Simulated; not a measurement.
SiH3 on the 1x1 (10-10) surface of wurtzite AlN (cut with top plane Al + N), one in a 2x1 cell, energies for each (31.4 Å²). Energies are against SiH4(g) − ½ H2(g), without zero-point or thermal terms; each row is named by its start (#2, #3: further inequivalent places of a kind).

All values below come from PBE (plane waves to 420 eV, PAW).

Model: 36-atom slab, 8.9 Å thick at the start under the adsorbate (thin: gaps and levels are the slab's own), 3x4x1 mesh, Fermi-Dirac 0.01 eV, dipole correction, 16 atoms held, the rest relaxed; each run with such symmetry as its start has; spin-polarised, no spin-orbit, no U, no dispersion correction.

A negative adsorption energy means that the adsorbate is more stable on the surface than in its reference. Heights count from the host atoms within 0.3 Å of the top one.

```csv
starting site,E_ads (eV),height (Å),nearest host atom (Å),bonded to,change of the vacuum step (eV),lateral drift (Å),moment (μB)
top N,-0.18,1.84,N 1.79,Al + N,0.35,0.4,0.8
top Al,0.78,2.61,Al 2.55,Al,0.39,0.4,1.0
top Al #2,-0.18,1.84,N 1.79,Al + N,0.35,1.4,0.8
hollow Al-Al-N-N,-0.18,1.84,N 1.79,Al + N,0.35,1.7,0.8
hollow beside Al,-0.18,1.84,N 1.79,Al + N,0.35,1.1,0.8
bridge Al-Al-Al-N (span 3.1 Å),-0.18,1.84,N 1.79,Al + N,0.35,1.9,0.8
```
